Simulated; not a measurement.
Results of LDA (plane waves, PAW) for PbI₂ (R-3m, No. 166, 6 atoms in the cell; start COD 9009143).

Settings: plane-wave cutoff 520 eV, 8×8×8 k mesh, Fermi–Dirac smearing 0.01 eV, scalar-relativistic PAW data made under PBE.

Cell (relaxed at this level):

Space group R-3m, hexagonal axes (No. 166); a = b = 4.465 Å, c = 40.947 Å, α = β = 90.00°, γ = 120.00°

| atom | site | symmetry | x | y | z |
|---|---|---|---|---|---|
| Pb | 3a | -3m | 0.0000 | 0.0000 | 0.0000 |
| Pb | 3b | -3m | 0.0000 | 0.0000 | 0.5000 |
| I | 6c | 3m | 0.0000 | 0.0000 | 0.1211 |
| I | 6c | 3m | 0.0000 | 0.0000 | 0.2878 |
(The calculation used a cell of 6 atoms; values per cell refer to that cell.)

Estimate the band gap and bulk modulus that the calculation returns.


* **band gap**: 1.93 eV (on the SCF k mesh)
* **bulk modulus**: 16.5 GPa

Note: the relaxation could not lower the start's symmetry, so the cell can be a saddle point above a distorted one; the bulk modulus is −V dP/dV from two relaxed cells at ±2 % in volume.

Spin–orbit coupling is not included; with these elements it can move the gap by several tenths of an eV or more.

Computing time: around 7 core-minutes (rough).
